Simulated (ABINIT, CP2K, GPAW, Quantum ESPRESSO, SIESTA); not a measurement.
**Pb (Im-3m, 1 atom in the cell) computed with different codes at matched settings**

Self-consistent single point.

```
CELL_PARAMETERS angstrom
     -1.97966     1.97966     1.97966
      1.97966    -1.97966     1.97966
      1.97966     1.97966    -1.97966
ATOMIC_POSITIONS crystal
  Pb 0.00000 0.00000 0.00000
```

Shared settings, as Quantum ESPRESSO writes them: occupations = smearing; smearing = fermi-dirac; degauss = 0.0073499 Ry; K_POINTS = automatic 15 15 15 0 0 0. Potentials and cutoffs stand in the table.

| code | model | pressure (GPa) | cutoff |
|---|---|---|---|
| SIESTA | LDA PW92, numerical atomic orbitals DZP, PseudoDojo LDA standard norm-conserving potentials (rewritten from UPF to PSML) | -3.18 | grid 400 Ry |
| Quantum ESPRESSO | LDA (PW92), PseudoDojo standard norm-conserving (LDA) pseudopotentials | -2.96 | 60 Ry |
| ABINIT | LDA (PW92), norm-conserving pseudopotentials (PseudoDojo nc-sr-04 LDA standard) | -2.95 | 28 Ha |
| GPAW | LDA (Perdew-Wang 92), GPAW PAW datasets LDA (gpaw-data 1.0.1) | -3.25 | 550 eV |
| CP2K | LDA (Pade form), GPW, DZVP-MOLOPT-SR-GTH basis, GTH-PADE potentials (GTH_POTENTIALS) | -3.62 | grid 400 Ry |

Spin-orbit coupling is off in all five runs, though lead is a heavy element.

The spread over the programs that give each value: pressure within 0.67 GPa.

SIESTA and CP2K use small atom-centred bases, whose incompleteness enters pressures, forces and empty levels differently from a plane-wave cutoff. CP2K's potential also treats only 4 valence electrons, with the 5d shell in the core, where the other codes treat 14.

The cell is body-centred cubic, not lead's ambient face-centred cubic phase. It comes from a database of computed structures, without a prior relaxation at this level.

Left out of this page: Elk and FLEUR (not drawn, or without a comparable value).
